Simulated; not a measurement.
FePt, point defects

Consider a 16-atom supercell of FePt (space group P4/mmm, No. 123; a = 2.7301 Å, c = 3.7639 Å; ferromagnetic) at its relaxed geometry.

One neutral defect a cell, atoms relaxed at fixed cell.

Calculations: PBE (plane waves to 420 eV, PAW, spin-orbit coupling left out).

| variant | pressure | largest displacement of a host atom from its site in the perfect cell |
|---|---|---|
| perfect supercell | 0.1 GPa | – |
| Te on a Fe site, symmetric start | 9.4 GPa | 0.09 Å |
| As on a Pt site | … | … |
| Te on a Pt site, symmetric start | 5.4 GPa | 0.07 Å |

Question: Complete the table.

Answer: 
- As on a Pt site, pressure: -0.1 GPa
- As on a Pt site, largest displacement of a host atom from its site in the perfect cell: 0.03 Å

Other magnetic orders, which the real material may have, were not ruled out. In so small a cell the defect repeats every few ångströms: this is an ordered compound, not a dilute defect. Defects with a symmetric start kept the site's symmetry and may sit on a saddle; the others started slightly shaken.

The program is a quantum-chemistry and plane-wave code.
